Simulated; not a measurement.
Functionals compared on the (11-20) surface of MoP in its 1x1 cell (cut with top plane Mo + P, bottom plane Mo + P), outermost plane spacing 1.62 Å in the ideal cut, in the program (plane waves, PAW). The structure was relaxed with PBE; the other rows are single points on it, each with its references at the same level. Cutoff 420 eV.

Slab: 14 atoms, Mo7P7, 9.7 Å thick at the start (thin: gaps and levels are the slab's own); k 12x7x1, smearing 0.1 eV, dipole-corrected; all atoms relaxed; symmetry of the start imposed; no spin, no spin-orbit, no U. These notes are the PBE run's.

```
functional  surface energy (J/m²)  work function of the top face (eV)          rough cost of the single point
----------  ---------------------  ----------------------------------  --------------------------------------
PBE                          2.39                                4.55                                       –
LDA                          2.83                                4.84                 roughly 60 core-seconds
PBEsol                        [?]                                 [?]          around 60 core-seconds (rough)
RPBE                         2.19                                4.42  about 60 core-seconds (a rough figure)
```

Problem. Complete the blanks.

Solution. 
- PBEsol, surface energy (J/m²): 2.71
- PBEsol, work function of the top face (eV): 4.63

The program is a code for electronic structure.
